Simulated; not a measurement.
Band offsets of ZnO less AlN at a (10-10) junction, both in the wurtzite type on the lattice of AlN strained by +1 %, plain interfaces, from a 4/4 superlattice relaxed at PBE. Every level ran on that geometry; hybrids on coarser meshes.

Levels used, each named beside its values: PBE (plane waves to 420 eV, PAW); r2SCAN (plane waves to 500 eV, PAW); HSE06 (plane waves to 420 eV, PAW); HSE06 with spin-orbit coupling (plane waves to 420 eV, PAW). Geometries and values that name no level are of the first. Values not marked SOC have no spin–orbit coupling; PBE gaps are too small against experiment. Its k-point mesh 8×5×1, Fermi–Dirac width 0.01 eV. HSE06 ran on meshes of its own (6×4×4, 5×4×1, 5×4×3); its edges and gaps are taken over the mesh and over extra points off it, mostly where PBE has its edges.

```
level                     valence offset (eV)  conduction offset (eV)   alignment
------------------------  -------------------  ----------------------  ----------
PBE                                     -0.01                   -3.22           –
r2SCAN                                  -0.07                   -3.48     type II
HSE06 edges, PBE line-up           (withheld)              (withheld)  (withheld)
HSE06                              (withheld)              (withheld)           –
HSE06+SOC                          (withheld)              (withheld)  (withheld)
```

Q: What belongs in the gaps?

A: 
- HSE06 edges, PBE line-up, valence offset (eV): -0.38
- HSE06 edges, PBE line-up, conduction offset (eV): -3.22
- HSE06 edges, PBE line-up, alignment: type II
- HSE06, valence offset (eV): -0.49
- HSE06, conduction offset (eV): -3.33
- HSE06+SOC, valence offset (eV): -0.49
- HSE06+SOC, conduction offset (eV): -3.33
- HSE06+SOC, alignment: type II

Against the last row, PBE's valence offset differs by +0.48 eV and its conduction offset by +0.11 eV (PBE less that row).
